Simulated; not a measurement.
```
AgBr
1.0
    0.00000     2.83706     2.83706
    2.83706     0.00000     2.83706
    2.83706     2.83706     0.00000
Br Ag
1 1
Direct
  0.00000   0.00000   0.00000
  0.50000   0.50000   0.50000
```

The cell is fixed at its relaxed static size. Melting and transitions to other phases are not modelled. An odd repeat of the supercell leaves out some zone-boundary points, where instabilities often lie.

Question: Is this phase dynamically stable in the harmonic approximation, and at 300, 600 K by the stochastic self-consistent harmonic approximation in a 3×3×3 supercell, PBEsol? Give the softest mode in each case.

Answer: Harmonic: softest mode 27 cm⁻¹ at q = (0.00, 0.33, 0.33), so stable at the wave vectors of the supercell. 300 K: stable, softest second derivative of the free energy 22 cm⁻¹ (error under 1) at q = (0.00, 0.33, 0.33), at 1.1 GPa in this cell. 600 K: stable, softest second derivative of the free energy 19 cm⁻¹ (error under 1) at q = (0.00, 0.33, 0.33), at 2.0 GPa in this cell. The verdict is statistical, holds for these wave vectors and this fixed cell alone, and errs towards stability where frames are few. Wave vectors are fractions of the primitive cell's reciprocal vectors.
